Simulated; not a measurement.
Harmonic thermodynamics of zinc blende BAs

Per mole of formula units at the relaxed static volume; finite displacements on a 6×6×6 mesh, r2SCAN density-functional theory (plane waves, PAW), k mesh 12×12×12; sums on an interpolated 12×12×12 mesh. Dynamical quadrupoles are not included, which affects long acoustic waves in this non-centrosymmetric crystal. Zero-point energy 15.77 kJ/mol.

```
T (K)  F_vib (kJ/mol)  S (J/mol/K)  C_V (J/mol/K)
-----  --------------  -----------  -------------
100             15.60          6.1           12.5
150             15.14         12.5           19.5
200             14.35         18.9           25.3
250             13.25         25.1           30.2
300             11.84         31.0           34.1
400              8.20         41.6           39.5
600                 ?            ?              ?
800            -15.04         71.9           46.8
1000           -30.52         82.5           47.8
```

What belongs in the gaps?


- 600, F_vib (kJ/mol): -1.92
- 600, S (J/mol/K): 58.8
- 600, C_V (J/mol/K): 44.6

No phase change or melting is allowed for: the numbers belong to this structure as given.

The program is a quantum-chemistry and plane-wave code.
